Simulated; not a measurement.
Take HgSe in the zinc blende structure (space group F-43m, No. 216; a = 6.260 Å) as the base.

(Cell as relaxed with PBE.)

Levels (PAW, earlier PAW set): PBE (420 eV, no spin-orbit coupling); PBEsol (420 eV, spin-orbit coupling left out).

Each level relaxes its own structure.

```json
[
 {"base": "volume per atom", "PBE": "30.66 Å³", "PBEsol": "28.84 Å³"},
 {"base": "lattice parameter a", "PBE": "6.260 Å", "PBEsol": "6.133 Å"},
 {"base": "band gap", "PBE": "zero", "PBEsol": "zero"}
]
```

Perturbation: cell and atoms relaxed at a pressure of 0.9 GPa.

```
quantity                 PBE  PBEsol
-------------------  -------  ------
band gap                zero       ?
lattice parameter a  6.219 Å       ?
```

Problem. Predict the PBEsol column.

Solution. 
- band gap, PBEsol: zero
- lattice parameter a, PBEsol: 6.099 Å

PBE's lattice parameter a lies 0.1192 Å above PBEsol's (2.0 %); the two agree on the band gap. Neither level is exact; PBEsol is the comparison here, not a measurement.

A case with no gap was solved on a k-mesh chosen for an insulator, which is coarse for it. With Hg present, leaving out spin-orbit coupling can change the band edges. Load acts through the strain it causes; cell and atoms are relaxed under it. No phonon test of stability was made. The final runs are not spin-polarised. The zero gap is no artefact of the functional: zinc blende HgSe is a semimetal with an inverted band order. Real HgSe turns to the cinnabar structure near this pressure; the zinc blende structure is kept here.
